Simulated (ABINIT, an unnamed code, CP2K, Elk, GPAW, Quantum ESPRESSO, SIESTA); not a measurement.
**One structure in several programs: WSe2 (P1, 6 atoms in the cell)**

Self-consistent single point, at a second geometry (atoms moved at random). First geometry:

```yaml
crystal:
  lattice:
    - [1.63984, -2.84028, 0.00000]
    - [1.63984, 2.84028, 0.00000]
    - [0.00000, 0.00000, 12.95870]
  atoms:
    - { symbol: W, position: [0.33333, 0.66667, 0.25000] }
    - { symbol: W, position: [0.66667, 0.33333, 0.75000] }
    - { symbol: Se, position: [0.33333, 0.66667, 0.87900] }
    - { symbol: Se, position: [0.66667, 0.33333, 0.37900] }
    - { symbol: Se, position: [0.66667, 0.33333, 0.12100] }
    - { symbol: Se, position: [0.33333, 0.66667, 0.62100] }
```

Second geometry:
```
WSe2
1.0
    1.63984    -2.84028     0.00000
    1.63984     2.84028     0.00000
    0.00000     0.00000    12.95870
W Se
2 4
Direct
  0.33520   0.65194   0.25197
  0.64660   0.33297   0.75048
  0.36073   0.69736   0.87839
  0.67528   0.32630   0.37515
  0.65918   0.32149   0.11972
  0.32301   0.66995   0.62428
```

Shared settings, as the unnamed code writes them: kpoints.mp_grid.grid = 5 5 1; scf.occupations.method = fermi_dirac; scf.occupations.width = 0.02 eV. Potentials and cutoffs stand in the table.

```
code                                                                                                                                model  ΔF from the first geometry (meV/atom)  pressure (GPa)  largest force (eV/Å)  gap on the mesh (eV)       cutoff
----------------  -----------------------------------------------------------------------------------------------------------------------  -------------------------------------  --------------  --------------------  --------------------  -----------
Elk                                                          PBE, all-electron FP-LAPW, Elk's shipped species files, default APW+lo basis                                   33.1               –                     –                 0.962     rgkmax 7
ABINIT                                                                                                        PBE, PAW (JTH v2.0 PBE PAW)                                   32.8            7.50                 1.867                 0.948        40 Ry
GPAW                                                                                         PBE, GPAW PAW datasets PBE (gpaw-data 1.0.1)                                   32.3            7.30                 1.864                 0.950       600 eV
CP2K                                                              PBE, GPW, DZVP-MOLOPT-PBE-GTH basis, GTH-PBE potentials (POTENTIAL_UZH)                                   33.2            7.94                 1.887                 0.958  grid 500 Ry
SIESTA            GGA PBE, numerical atomic orbitals DZP, PseudoDojo PBE standard norm-conserving potentials (rewritten from UPF to PSML)                                   50.1           14.69                 2.778                 1.024  grid 400 Ry
Quantum ESPRESSO                                                                        PBE, SSSP 1.1.2 efficiency (PBE) pseudopotentials                                   32.6            6.48                 1.866                 0.956        40 Ry
unnamed                                                                                                            PBE, default PAW files                                   32.0            7.25                 1.850                 0.959      default
```

Size of the force on each atom (eV/Å): Sizes of forces hide their directions.

| code | W1 | W2 | Se3 | Se4 | Se5 | Se6 |
|---|---|---|---|---|---|---|
| ABINIT | 1.867 | 1.558 | 1.442 | 1.612 | 0.402 | 1.023 |
| GPAW | 1.864 | 1.554 | 1.420 | 1.579 | 0.422 | 0.994 |
| CP2K | 1.887 | 1.578 | 1.460 | 1.632 | 0.409 | 1.037 |
| SIESTA | 2.133 | 1.690 | 2.227 | 2.778 | 0.690 | 2.071 |
| Quantum ESPRESSO | 1.866 | 1.555 | 1.435 | 1.604 | 0.407 | 1.017 |
| unnamed code | 1.850 | 1.547 | 1.410 | 1.560 | 0.425 | 0.980 |

A dash marks a value that a program does not give, or that is left out as unsure.

Gaps are read on the mesh.

On the unnamed code's run: spin-orbit coupling is off.

The spread over the programs that give each value: ΔF from the first geometry within 18.1 meV/atom; pressure within 8.21 GPa; largest force within 0.928 eV/Å; gap on the mesh within 0.076 eV.

CP2K and SIESTA use small atom-centred bases, whose incompleteness enters pressures, forces and empty levels differently from a plane-wave cutoff. Elk treats all electrons, but the usual bases taken here (sphere radii, linearisation, local orbitals, empty states) were not tested for convergence, so the values are no reference for the others. The unnamed code's pressure is given at a fixed set of plane waves, as the other plane-wave codes print theirs. In the pressure, SIESTA (by 7.42) lies more than 1 GPa from the median of the plane-wave programs. In the force vectors, SIESTA (by 1.193) lies more than 0.08 eV/Å from the median of the plane-wave programs.

The shared mesh is coarse (it stands for a supercell whose shortest vector is 13 Å), so the values are not converged in it.

The starting cell has typed, rounded lattice constants, without a prior relaxation at this level. Its lattice was rescaled by a random factor within 2.5 % of one. For this run, on top of that: atoms moved at random.

Left out of this page: FLEUR (with a known weakness of the program).

Keys are those of the unnamed code.
